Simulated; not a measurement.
## A computed series for Ru: response to strain

Consider Ru in the hcp (Mg type) structure (space group P6_3/mmc, No. 194; relaxed with 0.1 eV smearing).

```
Ru
1.0
    2.69148     0.00000     0.00000
   -1.34574     2.33089     0.00000
    0.00000     0.00000     4.24919
Ru
2
Direct
  0.33333   0.66667   0.75000
  0.66667   0.33333   0.25000
```

Cartesian axes are those of the cell as printed.

Strains are applied to the cell and any free atomic positions relax; under biaxial strain the out-of-plane vector relaxes too; under stress the whole cell relaxes.

Level of theory: PBEsol, PAW, 420 eV (no spin-orbit coupling), earlier PAW set.

Notes on the quantities. pressure: mean of the normal stresses, compression positive; energy relative to the base: free energy F.

```csv
variant,shortest interatomic distance,pressure,energy relative to the base,space group
base,2.632 Å,0.0 GPa,0 meV/atom,P6_3/mmc (No. 194)
"biaxial strain −3.23 %, plane normal [001]",…,19.2 GPa,–,P6_3/mmc (No. 194)
"biaxial strain −1.00 %, plane normal [001]",2.632 Å,5.2 GPa,–,P6_3/mmc (No. 194)
uniaxial strain ε_xx = −0.67 %,2.628 Å,2.3 GPa,+1.2 meV/atom,Cmcm (No. 63)
uniaxial strain ε_xx = +0.82 %,2.634 Å,-2.7 GPa,…,Cmcm (No. 63)
uniaxial strain ε_yy = −2.92 %,2.613 Å,11.1 GPa,+24 meV/atom,Cmcm (No. 63)
uniaxial strain ε_yy = −1.04 %,2.625 Å,3.7 GPa,+2.9 meV/atom,Cmcm (No. 63)
uniaxial strain ε_zz = +3.77 %,2.691 Å,-11.7 GPa,…,P6_3/mmc (No. 194)
"uniaxial stress, 2 GPa tension along z",…,–,+0.3 meV/atom,P6_3/mmc (No. 194)
tensor shear ε_xy = −0.59 %,2.630 Å,0.0 GPa,+1.2 meV/atom,P2_1/m (No. 11)
```

Question: What belongs in the blanks?

Answer: 
- biaxial strain −3.23 %, plane normal [001], shortest interatomic distance: 2.605 Å
- uniaxial strain ε_xx = +0.82 %, energy relative to the base: +1.7 meV/atom
- uniaxial strain ε_zz = +3.77 %, energy relative to the base: +38 meV/atom
- uniaxial stress, 2 GPa tension along z, shortest interatomic distance: 2.637 Å

Beyond what the load breaks, stability against distortions was not tested. The final runs are not spin-polarised.
